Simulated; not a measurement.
(AlAs)14/(GaAs)4 zinc blende (110) superlattice on AlAs, space group Pmn2_1.

The geometry comes from a PBE relaxation.

```yaml
crystal:
  lattice:
    - [4.05122, 0.00000, 0.00000]
    - [0.00000, 5.72716, 0.00000]
    - [0.00000, 0.00000, 36.49258]
  atoms:
    - { symbol: Al, position: [0.00000, 0.00019, 0.99991] }
    - { symbol: As, position: [0.50000, 0.24920, 0.99996] }
    - { symbol: Al, position: [0.50000, 0.49991, 0.05537] }
    - { symbol: As, position: [0.00000, 0.74976, 0.05539] }
    - { symbol: Al, position: [0.00000, 0.99982, 0.11089] }
    - { symbol: As, position: [0.50000, 0.24972, 0.11088] }
    - { symbol: Al, position: [0.50000, 0.49983, 0.16638] }
    - { symbol: As, position: [0.00000, 0.74980, 0.16639] }
    - { symbol: Al, position: [0.00000, 0.99987, 0.22188] }
    - { symbol: As, position: [0.50000, 0.24985, 0.22189] }
    - { symbol: Al, position: [0.50000, 0.49990, 0.27738] }
    - { symbol: As, position: [0.00000, 0.74987, 0.27739] }
    - { symbol: Al, position: [0.00000, 0.99991, 0.33289] }
    - { symbol: As, position: [0.50000, 0.24988, 0.33289] }
    - { symbol: Al, position: [0.50000, 0.49991, 0.38839] }
    - { symbol: As, position: [0.00000, 0.74988, 0.38839] }
    - { symbol: Al, position: [0.00000, 0.99990, 0.44389] }
    - { symbol: As, position: [0.50000, 0.24987, 0.44388] }
    - { symbol: Al, position: [0.50000, 0.49987, 0.49939] }
    - { symbol: As, position: [0.00000, 0.74985, 0.49939] }
    - { symbol: Al, position: [0.00000, 0.99983, 0.55489] }
    - { symbol: As, position: [0.50000, 0.24980, 0.55488] }
    - { symbol: Al, position: [0.50000, 0.49982, 0.61038] }
    - { symbol: As, position: [0.00000, 0.74972, 0.61040] }
    - { symbol: Al, position: [0.00000, 0.99991, 0.66590] }
    - { symbol: As, position: [0.50000, 0.24976, 0.66588] }
    - { symbol: Al, position: [0.50000, 0.50019, 0.72136] }
    - { symbol: As, position: [0.00000, 0.74920, 0.72132] }
    - { symbol: Ga, position: [0.00000, 0.00024, 0.77704] }
    - { symbol: As, position: [0.50000, 0.25135, 0.77695] }
    - { symbol: Ga, position: [0.50000, 0.50024, 0.83279] }
    - { symbol: As, position: [0.00000, 0.75067, 0.83275] }
    - { symbol: Ga, position: [0.00000, 0.00024, 0.88848] }
    - { symbol: As, position: [0.50000, 0.25067, 0.88852] }
    - { symbol: Ga, position: [0.50000, 0.50024, 0.94423] }
    - { symbol: As, position: [0.00000, 0.75135, 0.94432] }
```

Computed with HSE06 (plane waves to 420 eV, PAW). Scalar-relativistic, without spin–orbit coupling. Its k-point mesh 4×3×1, Fermi–Dirac width 0.01 eV. HSE06 ran on meshes of its own (4×3×1); its edges and gaps are taken over the mesh and over extra points off it, mostly where PBE has its edges.

**Question.** List the levels next to the gap at (0.000, 0.000, 0.500) of this cell's own (folded) zone, from the top of the valence band (the table ends after a fixed count of bands, which can cut a degenerate set).

**Answer.** 
```json
[
 {"band": "v4", "E − E_v (eV)": "-0.387"},
 {"band": "v3", "E − E_v (eV)": "-0.301"},
 {"band": "v2", "E − E_v (eV)": "-0.159"},
 {"band": "v1", "E − E_v (eV)": "0.000"},
 {"band": "c1", "E − E_v (eV)": "1.895"},
 {"band": "c2", "E − E_v (eV)": "1.945"},
 {"band": "c3", "E − E_v (eV)": "2.024"},
 {"band": "c4", "E − E_v (eV)": "2.330"}
]
```
